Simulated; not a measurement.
A computed series for CsSnI3: response to strain

Take CsSnI$_{3}$ in the cubic perovskite structure (space group Pm-3m, No. 221; a = 6.1305 Å) as the base.

Strains are applied to the cell and any free atomic positions relax.

Calculations: plane-wave PAW DFT at the PBEsol level (unnamed code 420 eV), scalar-relativistic without spin-orbit coupling.

Notes on the quantities. energy relative to the base: free energy F.

```csv
isotropic strain (%),energy relative to the base (meV/atom)
-3,23.7
-2.4,?
-1.8,8.1
-1.2,3.5
-0.6,0.9
0,0.0
```

Task: Fit ΔE = Aε² + Bε³ (ε in %) to the rows shown and predict the withheld row.

Result: Least squares on the printed values gives A = 2.30 and B = -0.11 meV/atom (largest residual 0.0 meV/atom); this predicts 14.8 meV/atom, and the run gives 14.8 meV/atom, in agreement.

Stability against distortions was not tested. All final runs are without spin polarisation. Many cubic perovskites are stable only at high temperature; tilts and polar distortions were not tested.
